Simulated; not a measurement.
Data:

```yaml
crystal:
  lattice:
    - [3.74240, 0.00000, 0.00000]
    - [-1.87120, 3.24101, 0.00000]
    - [0.00000, 0.00000, 12.84751]
  atoms:
    - { symbol: Se, position: [0.00000, 0.00000, 0.13354] }
    - { symbol: Zr, position: [0.66667, 0.33333, 0.25747] }
    - { symbol: Se, position: [0.33333, 0.66667, 0.38175] }
    - { symbol: Se, position: [0.66667, 0.33333, 0.61825] }
    - { symbol: Zr, position: [0.33333, 0.66667, 0.74253] }
    - { symbol: Se, position: [0.00000, 0.00000, 0.86646] }
```

No spin polarisation.

The values are results of PBE-D3(BJ) (PAW, scalar-relativistic without spin-orbit coupling), not measurements. Γ-centred 14×14×4 mesh, Fermi–Dirac width 0.05 eV.

Problem. Predict the gap character and band gap.

Solution. 
- Gap character (in this cell's own zone, which can be folded): indirect, A → M
- Band gap: 0.08 eV

Relaxations keep the symmetry of their start, so a distortion to a lower symmetry or another phase is not found. Whether a small gap is open or closed can change with the level of theory.
